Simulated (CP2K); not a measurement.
A self-consistent single point of SnTe (rocksalt, lowered to I4mm by one displaced atom, 2 atoms in the cell) with CP2K.

Level of theory: PBEsol, GPW, TZV2P-MOLOPT-SR-GTH basis, GTH-PBE potentials (GTH_POTENTIALS) in CP2K 2026.2.

The change in words: lattice scaled by 0.98; Sn/BASIS_SET: DZVP-MOLOPT-SR-GTH-q4 → TZV2P-MOLOPT-SR-GTH-q4; Te/BASIS_SET: DZVP-MOLOPT-SR-GTH-q6 → TZV2P-MOLOPT-SR-GTH-q6. Reference geometry:
```xyz
2
Lattice="4.4466 0.0000 0.0000 2.2233 3.8508 0.0000 2.2233 1.2836 3.6306" Properties=species:S:1:pos:R:3 pbc="T T T"
Sn     0.0354     0.0204    -0.0289
Te     4.4466     2.5672     1.8153
```

Reference input (self-consistent single point, DFT PBEsol, GPW, DZVP-MOLOPT-SR-GTH basis, GTH-PBE potentials (GTH_POTENTIALS)): CUTOFF = 400 Ry; REL_CUTOFF = 50 Ry; SMEAR/METHOD = FERMI_DIRAC; ELECTRONIC_TEMPERATURE = 116.05 K; KPOINTS/SCHEME = MONKHORST-PACK 3 3 3; XC_FUNCTIONAL = PBE:PBESOL; Sn/BASIS_SET = DZVP-MOLOPT-SR-GTH-q4; Sn/POTENTIAL = GTH-PBE-q4; Te/BASIS_SET = DZVP-MOLOPT-SR-GTH-q6; Te/POTENTIAL = GTH-PBE-q6; METHOD = GPW; EPS_DEFAULT = 1e-10. This run's input differs from it in these lines:

```diff
@@ -9,3 +9,3 @@
   &DFT
-    BASIS_SET_FILE_NAME BASIS_MOLOPT
+    BASIS_SET_FILE_NAME BASIS_MOLOPT_UCL
     POTENTIAL_FILE_NAME GTH_POTENTIALS
@@ -65,5 +65,5 @@
     &CELL
-      A 4.44657000 0.00000000 0.00000000
-      B 2.22328500 3.85084300 0.00000000
-      C 2.22328500 1.28361400 3.63060900
+      A 4.35763900 0.00000000 0.00000000
+      B 2.17881900 3.77382600 0.00000000
+      C 2.17881900 1.25794200 3.55799700
       PERIODIC XYZ
@@ -76,3 +76,3 @@
     &KIND Sn
-      BASIS_SET DZVP-MOLOPT-SR-GTH-q4
+      BASIS_SET TZV2P-MOLOPT-SR-GTH-q4
       POTENTIAL GTH-PBE-q4
@@ -80,3 +80,3 @@
     &KIND Te
-      BASIS_SET DZVP-MOLOPT-SR-GTH-q6
+      BASIS_SET TZV2P-MOLOPT-SR-GTH-q6
       POTENTIAL GTH-PBE-q6
```

Output (repeated stretches shortened):

```
 SCF WAVEFUNCTION OPTIMIZATION

  Step     Update method      Time    Convergence         Total energy    Change
     1 NoMix/Diag. 0.40E+00      -     2.74061449       -11.7650299713 -1.18E+01
     2 Broy./Diag. 0.40E+00      -     0.33069032       -11.6925445063  7.25E-02
     3 Broy./Diag. 0.40E+00      -     0.23656835       -11.6825186707  1.00E-02
     4 Broy./Diag. 0.40E+00      -     0.06239548       -11.6601229213  2.24E-02
     5 Broy./Diag. 0.40E+00      -     0.00345213       -11.6527564928  7.37E-03
     6 Broy./Diag. 0.40E+00      -     0.00192085       -11.6528864789 -1.30E-04
   [... 2 lines left out ...]
     9 Broy./Diag. 0.40E+00      -     0.00000747       -11.6529533310 -1.15E-06
    10 Broy./Diag. 0.40E+00      -     0.00000074       -11.6529536974 -3.66E-07
    11 Broy./Diag. 0.40E+00      -     0.00000013       -11.6529536620  3.54E-08
    12 Broy./Diag. 0.40E+00      -     0.00000002       -11.6529536720 -9.99E-09
  *** SCF run converged in    12 steps ***

  Overlap energy of the core charge distribution:               0.00000000008295
  Self energy of the core charge distribution:                -25.12194509279122
  Core Hamiltonian energy:                                      5.19348456172432
  Hartree energy:                                              11.11210022477491
  Exchange-correlation energy:                                 -2.83659336582782
  Electronic entropic energy:                                  -0.00000000000000
  Fermi energy:                                                 0.21281978740474

  Total energy:                                               -11.65295367203686
  Total energy (extrapolated to T->0):                        -11.65295367203686

                     Mulliken Population Analysis

   [... lines left out ...]

 STRESS| Analytical stress tensor [bar]
 STRESS|                        x                   y                   z
 STRESS|      x        5.81523998192E+04   4.03431323373E+02  -5.70503386100E+02
 STRESS|      y        4.03431323373E+02   5.76864928723E+04  -3.29411338856E+02
 STRESS|      z       -5.70503386100E+02  -3.29411338856E+02   5.79193658143E+04
 STRESS| 1/3 Trace                                             5.79194195020E+04
```

The run converged in 12 iterations. Against the reference run the free energy goes up by 6.7 meV/atom, the pressure goes from 2.38 to 5.79 GPa, the largest force keeps about its size (0.016 to 0.014 eV/Å) but the forces on both atoms reverse direction, and the gap on the mesh goes from 1.554 to 1.436 eV. The 3×3×3 mesh misses the L point, where rocksalt SnTe has its narrow gap, so these values are far above the crystal's real gap.

The starting cell has typed, rounded lattice constants, without a prior relaxation at this level. Its lattice was rescaled by up to half a per cent. One atom was moved a little off its site on purpose. For this run, on top of that: lattice scaled by 0.98. Spin-orbit coupling is off. Values carry the incompleteness of an atom-centred basis. The potentials were made for another functional than the one used.
